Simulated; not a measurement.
Cell and atoms of liquid or glassy (it is in mid-quench) In15Ga9Sn9O54: The frame is taken from the quench, at a set temperature of 1740 K (mean kinetic temperature of the ramp that ends there 1732 K), run with the CHGNet potential and a short-range wall. O atoms were pushed apart under 1.9 Å during the dynamics, to hinder bonds among them. The volume is set by the preparation, not predicted. It is a model cell: composition and starting density were chosen by hand, and all elements were melted together. Levels lie close to the Fermi energy in this frame, and no moments were tried. The stretch lasted under a few ps.

```yaml
crystal:
  lattice:
    - [10.46289, 0.00000, 0.00000]
    - [0.00000, 10.46289, 0.00000]
    - [0.00000, 0.00000, 10.46289]
  atoms:
    - { symbol: In, position: [0.38227, 0.75260, 0.70320] }
    - { symbol: In, position: [0.08235, 0.04417, 0.14745] }
    - { symbol: In, position: [0.53255, 0.18152, 0.67358] }
    - { symbol: In, position: [0.61578, 0.07749, 0.95182] }
    - { symbol: In, position: [0.06350, 0.82266, 0.45372] }
    - { symbol: In, position: [0.87801, 0.82529, 0.16495] }
    - { symbol: In, position: [0.83999, 0.19542, 0.16559] }
    - { symbol: In, position: [0.47684, 0.36584, 0.42763] }
    - { symbol: In, position: [0.14085, 0.55414, 0.66379] }
    - { symbol: In, position: [0.80773, 0.33250, 0.77536] }
    - { symbol: In, position: [0.32731, 0.01835, 0.45164] }
    - { symbol: In, position: [0.90918, 0.05089, 0.74606] }
    - { symbol: In, position: [0.59450, 0.53760, 0.67968] }
    - { symbol: In, position: [0.22935, 0.48177, 0.11781] }
    - { symbol: In, position: [0.79845, 0.99777, 0.43354] }
    - { symbol: Ga, position: [0.40776, 0.73611, 0.03098] }
    - { symbol: Ga, position: [0.08136, 0.29407, 0.90000] }
    - { symbol: Ga, position: [0.66318, 0.91277, 0.71640] }
    - { symbol: Ga, position: [0.00062, 0.56001, 0.31510] }
    - { symbol: Ga, position: [0.56908, 0.41562, 0.04597] }
    - { symbol: Ga, position: [0.35154, 0.40669, 0.86934] }
    - { symbol: Ga, position: [0.76440, 0.68567, 0.87286] }
    - { symbol: Ga, position: [0.22777, 0.27361, 0.63926] }
    - { symbol: Ga, position: [0.35356, 0.19694, 0.10586] }
    - { symbol: Sn, position: [0.36038, 0.71902, 0.38498] }
    - { symbol: Sn, position: [0.23440, 0.00274, 0.81820] }
    - { symbol: Sn, position: [0.15585, 0.32022, 0.38445] }
    - { symbol: Sn, position: [0.09572, 0.76929, 0.92420] }
    - { symbol: Sn, position: [0.86372, 0.49266, 0.04075] }
    - { symbol: Sn, position: [0.56059, 0.93460, 0.20221] }
    - { symbol: Sn, position: [0.64405, 0.58835, 0.28978] }
    - { symbol: Sn, position: [0.80358, 0.36822, 0.45425] }
    - { symbol: Sn, position: [0.84906, 0.70307, 0.58640] }
    - { symbol: O, position: [0.69987, 0.05942, 0.12526] }
    - { symbol: O, position: [0.03297, 0.22182, 0.27963] }
    - { symbol: O, position: [0.00236, 0.42849, 0.43954] }
    - { symbol: O, position: [0.62391, 0.38246, 0.53582] }
    - { symbol: O, position: [0.06681, 0.90956, 0.78260] }
    - { symbol: O, position: [0.21695, 0.40202, 0.75695] }
    - { symbol: O, position: [0.97952, 0.16513, 0.01897] }
    - { symbol: O, position: [0.34830, 0.19597, 0.75957] }
    - { symbol: O, position: [0.52180, 0.60342, 0.45184] }
    - { symbol: O, position: [0.29791, 0.35211, 0.25491] }
    - { symbol: O, position: [0.16846, 0.16138, 0.50212] }
    - { symbol: O, position: [0.52334, 0.00761, 0.79633] }
    - { symbol: O, position: [0.80387, 0.17296, 0.86193] }
    - { symbol: O, position: [0.83238, 0.55312, 0.45627] }
    - { symbol: O, position: [0.57159, 0.41077, 0.24663] }
    - { symbol: O, position: [0.69846, 0.06131, 0.60259] }
    - { symbol: O, position: [0.73256, 0.83541, 0.52339] }
    - { symbol: O, position: [0.74991, 0.34791, 0.05559] }
    - { symbol: O, position: [0.90072, 0.70846, 0.01415] }
    - { symbol: O, position: [0.80811, 0.53998, 0.21428] }
    - { symbol: O, position: [0.21623, 0.34021, 0.96592] }
    - { symbol: O, position: [0.44865, 0.70667, 0.22035] }
    - { symbol: O, position: [0.70954, 0.79016, 0.26206] }
    - { symbol: O, position: [0.50330, 0.89851, 0.03914] }
    - { symbol: O, position: [0.18430, 0.62514, 0.33192] }
    - { symbol: O, position: [0.25700, 0.67657, 0.54396] }
    - { symbol: O, position: [0.43746, 0.17042, 0.48496] }
    - { symbol: O, position: [0.86479, 0.26425, 0.58788] }
    - { symbol: O, position: [0.11871, 0.60926, 0.85613] }
    - { symbol: O, position: [0.91287, 0.01111, 0.25198] }
    - { symbol: O, position: [0.57217, 0.74484, 0.71406] }
    - { symbol: O, position: [0.07771, 0.86497, 0.08903] }
    - { symbol: O, position: [0.50972, 0.23201, 0.03760] }
    - { symbol: O, position: [0.95055, 0.43450, 0.87134] }
    - { symbol: O, position: [0.96922, 0.98518, 0.54655] }
    - { symbol: O, position: [0.41631, 0.48573, 0.99681] }
    - { symbol: O, position: [0.67729, 0.57232, 0.97369] }
    - { symbol: O, position: [0.07311, 0.15278, 0.77812] }
    - { symbol: O, position: [0.47906, 0.87743, 0.38544] }
    - { symbol: O, position: [0.95485, 0.73018, 0.32583] }
    - { symbol: O, position: [0.32247, 0.94403, 0.63485] }
    - { symbol: O, position: [0.80987, 0.84510, 0.83370] }
    - { symbol: O, position: [0.32185, 0.84419, 0.85770] }
    - { symbol: O, position: [0.42958, 0.54614, 0.76640] }
    - { symbol: O, position: [0.41803, 0.06834, 0.23619] }
    - { symbol: O, position: [0.25791, 0.66654, 0.04480] }
    - { symbol: O, position: [0.03796, 0.50787, 0.14043] }
    - { symbol: O, position: [0.80141, 0.57811, 0.74143] }
    - { symbol: O, position: [0.26977, 0.05246, 0.99584] }
    - { symbol: O, position: [0.19831, 0.91304, 0.34497] }
    - { symbol: O, position: [0.78515, 0.21287, 0.35501] }
    - { symbol: O, position: [0.58432, 0.33729, 0.78905] }
    - { symbol: O, position: [0.27285, 0.41419, 0.50724] }
    - { symbol: O, position: [0.02434, 0.71653, 0.62070] }
```

Method: PBE, scalar-relativistic without spin-orbit coupling (plane waves to 420 eV, PAW). Sampling: the zone centre alone; Fermi-Dirac width 0.1 eV; no spin polarisation. One k-point is coarse where levels lie close to the Fermi energy, as here: forces can move by some tenths of an eV/Å on a denser mesh.

Problem. What static pressure (without the ions' kinetic part) does the frame have on this sampling and cutoff?

Solution. 5.79 GPa

Problem. What forces act on the atoms?

Solution. 
```tsv
atom	Fx	Fy	Fz
In1	-1.17	-0.38	-1.61
In2	2.01	1.81	0.73
In3	-0.05	-0.84	-1.02
In4	0.02	1.14	-0.23
In5	2.38	2.16	0.17
In6	0.64	0.66	0.86
In7	0.32	0.49	0.19
In8	-3.82	-0.50	-2.65
In9	0.38	0.98	-0.72
In10	-1.19	2.25	-2.19
In11	-0.11	0.02	-1.12
In12	0.81	-1.10	-1.66
In13	0.51	-0.88	-0.81
In14	0.70	1.67	0.35
In15	1.19	2.17	-0.04
Ga16	0.89	1.99	0.74
Ga17	-5.85	-2.93	-2.10
Ga18	-0.81	-0.88	-1.29
Ga19	0.22	0.85	-0.79
Ga20	1.57	-1.77	0.66
Ga21	0.97	-1.05	-4.24
Ga22	-0.31	0.87	1.89
Ga23	1.05	-2.67	-0.46
Ga24	0.13	-2.37	0.78
Sn25	-0.93	-0.38	-0.26
Sn26	0.61	3.54	-3.00
Sn27	-0.79	-1.47	-0.26
Sn28	-0.21	1.80	1.89
Sn29	1.67	2.02	-0.28
Sn30	0.00	-0.08	5.39
Sn31	-1.38	2.73	0.91
Sn32	0.46	-0.99	-0.31
Sn33	-3.11	-1.34	-0.52
O34	-0.74	-1.53	0.14
O35	0.80	-0.46	-1.71
O36	2.00	-0.23	-0.52
O37	2.06	0.45	1.87
O38	0.20	-0.88	1.58
O39	-2.39	0.06	-1.76
O40	0.93	0.88	0.32
O41	-1.01	0.43	-0.27
O42	-0.10	-0.49	-0.51
O43	0.68	-1.15	-1.31
O44	0.57	1.59	0.80
O45	1.69	0.02	-0.53
O46	-1.43	-4.13	1.28
O47	-2.63	2.70	0.64
O48	-0.06	1.01	-0.39
O49	-0.48	-0.32	1.52
O50	-0.09	-1.37	1.20
O51	-1.15	-1.47	-0.21
O52	-0.13	-2.13	-2.24
O53	0.83	0.03	1.32
O54	4.24	0.38	5.30
O55	1.67	-1.28	-2.88
O56	-1.83	0.47	-0.66
O57	-0.82	-2.48	-3.22
O58	0.41	-0.80	-0.87
O59	1.07	1.19	1.79
O60	1.79	2.39	1.01
O61	0.76	-0.13	3.80
O62	0.34	-1.97	-1.91
O63	-1.02	-1.71	0.38
O64	2.50	0.77	0.27
O65	-0.47	-1.05	-0.61
O66	-0.18	1.28	-0.59
O67	0.60	-1.50	0.64
O68	-0.88	-0.62	0.07
O69	1.56	1.23	3.77
O70	-0.28	-0.46	0.55
O71	2.15	2.35	0.26
O72	-0.26	0.61	0.82
O73	-0.66	-0.04	0.11
O74	-0.51	-0.23	0.79
O75	-1.59	2.45	-2.10
O76	-0.46	-2.54	2.95
O77	-2.19	0.61	-0.17
O78	-0.79	1.19	-0.67
O79	-1.83	0.19	0.02
O80	-1.07	-0.59	0.41
O81	-0.61	-0.17	-2.34
O82	-0.39	1.82	2.49
O83	0.38	-0.46	-0.08
O84	-1.11	-0.61	-0.66
O85	1.36	0.72	0.07
O86	0.42	-0.81	0.88
O87	1.33	-0.72	0.21
```
(forces in eV/Å)
